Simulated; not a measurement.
Take InSe (space group R3m, No. 160; a = 4.0369 Å, c = 24.9026 Å (hexagonal axes); layered, stacked along the Cartesian z axis) as the base.

(Cell as relaxed with PBE-D3(BJ).)

Levels (PAW, earlier PAW set): PBE-D3(BJ) (420 eV, no spin-orbit coupling); r2SCAN+rVV10 (500 eV, without spin-orbit coupling).

Each level relaxes its own structure.

```csv
base,PBE-D3(BJ),r2SCAN+rVV10
volume per atom,29.29 Å³,29.44 Å³
lattice parameter a,4.037 Å,4.020 Å
band gap,0.30 eV,0.80 eV
```

Now apply this change: cell and atoms relaxed at a pressure of 3 GPa.

```tsv
quantity	PBE-D3(BJ)	r2SCAN+rVV10
c/a ratio	6.069	?
lattice parameter a	3.948 Å	?
```

### Question
Given the PBE-D3(BJ) results, estimate those of r2SCAN+rVV10.

### Answer

- c/a ratio, r2SCAN+rVV10: 6.141
- lattice parameter a, r2SCAN+rVV10: 3.941 Å

PBE-D3(BJ)'s c/a ratio lies 0.0726 below r2SCAN+rVV10's; PBE-D3(BJ)'s lattice parameter a lies 0.007 Å above r2SCAN+rVV10's (0.2 %). Neither level is exact; r2SCAN+rVV10 is the comparison here, not a measurement.

Load acts through the strain it causes; cell and atoms are relaxed under it. No phonon test of stability was made.
